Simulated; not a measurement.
Take Rb in the bcc (W type) structure (space group Im-3m, No. 229; a = 5.6710 Å) as the base. Axes: x, y, z lie along the cube axes.

Level of theory: PBE (plane waves to 420 eV, PAW, scalar-relativistic without spin-orbit coupling).

Perturbation: a free-standing slab of 5 layers (5 atoms, 1 a layer) is cut normal to [110], with 15 Å of vacuum and the in-plane cell held at bulk; forces were under the threshold from the start, so the atoms kept their bulk positions.

**Question.** Estimate the effect on the excess energy per area of both faces.

**Answer.** The excess energy per area of both faces (slab less bulk energy over the cell's area: twice a surface energy) is 0.16 J/m² (uncertain by up to 0.04 J/m²).

The excess energy carries the mismatch between the slab's and the bulk's meshes. Stability against distortions was not tested. The final runs are not spin-polarised.

The program is a first-principles code.
